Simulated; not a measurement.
This concerns the energy of configuration A over configuration B. The value is E(A) − E(B).

Cell A: a sheet of composition Sn2 built on Sn (grey tin, Fd-3m) (111), with 1 atoms on that crystal's sites, 2 atoms, hexagonal cell of 4.71 Å (19.2 Å²), symmetry P6/mmm, 0.0 Å thick under 16 Å of vacuum, in-plane vectors held at the crystal's; planes from bottom to top: Sn2, all atoms in one plane; spin state with PBE: run without spin, k-point mesh 11×11×1.
```yaml
crystal:
  lattice:
    - [4.70569, 0.00000, 0.00000]
    - [-2.35284, 4.07524, 0.00000]
    - [0.00000, 0.00000, 16.00000]
  atoms:
    - { symbol: Sn, position: [0.33333, 0.66667, 0.50000] }
    - { symbol: Sn, position: [0.66667, 0.33333, 0.50000] }
```

Cell B: a sheet of composition Sn2 laid out as a (111) plane of Sn (grey tin, Fd-3m), 2 atoms, hexagonal cell of 4.71 Å (19.2 Å²), symmetry P-3m1, 0.8 Å thick under 16 Å of vacuum, in-plane vectors held at the crystal's; planes from bottom to top: Sn × 2; all atoms within 0.5 Å of the crystal's sites, so no reconstruction; a model cell; spin state with PBE: run without spin, k-point mesh 11×11×1.
```xyz
2
Lattice="4.7057 0.0000 0.0000 -2.3528 4.0752 0.0000 0.0000 0.0000 16.8547" Properties=species:S:1:pos:R:3 pbc="T T T"
Sn     0.0000     2.7168     8.8452
Sn     2.3528     1.3584     8.0094
```

Plane-wave PAW calculations with the program, its default PAW set, cutoff 420 eV, 500 eV for r2SCAN. The structures are at rest with PBE, within the held lattices; other levels are single points on them. Neutral cells; Fermi-Dirac smearing of at most 0.10 eV in the solids, energies taken to zero width. The lattices are those relaxed with PBE or held as stated, so at other levels the solids can be strained, which adds to the spread. A dispersion term (D3(BJ), or D4 for r2SCAN) was computed beside these levels and is taken off wherever the name lacks it. No zero-point or thermal terms. The runs are scalar-relativistic, without spin-orbit coupling. Cell A has symmetry P6/mmm and got no random move, so less symmetric positions, which may lie lower, weren't tried. Cell B has symmetry P-3m1 and got no random move, so less symmetric positions, which may lie lower, weren't tried.

Q: Estimate the value that r2SCAN returns for this input.

A: 0.27 eV for A less B, so B lies lower.

Q: How does the value move with the functional?

A: 
```json
[
 {"Level": "PBE", "value (eV)": "0.33", "less r2SCAN": "0.06"}
]
```

The levels span 0.06 eV, from r2SCAN (0.27) to PBE (0.33).
